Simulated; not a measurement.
# Antifluorite Li2Se

The numbers are results of r²SCAN-D4 (PAW), not measurements.

Numerical settings: plane-wave cutoff 560 eV, 10×10×10 k mesh, Fermi–Dirac smearing 0.01 eV, scalar-relativistic PAW data made under PBE.

Cell (relaxed at this level):

```
CELL_PARAMETERS angstrom
      0.00000     2.98211     2.98211
      2.98211     0.00000     2.98211
      2.98211     2.98211     0.00000
ATOMIC_POSITIONS crystal
  Li 0.25000 0.25000 0.25000
  Li 0.75000 0.75000 0.75000
  Se 0.00000 0.00000 0.00000
```

```json
{
 "bulk_modulus": "36.0 GPa",
 "band_gap": "3.47 eV (indirect)",
 "smallest_direct_gap_on_the_k_points_sampled": "4.15 eV",
 "pressure derivative B′ of the bulk modulus": "3.9"
}
```

Spin–orbit coupling is not included.

Computed values are for the static lattice.

The program is an electronic-structure code.
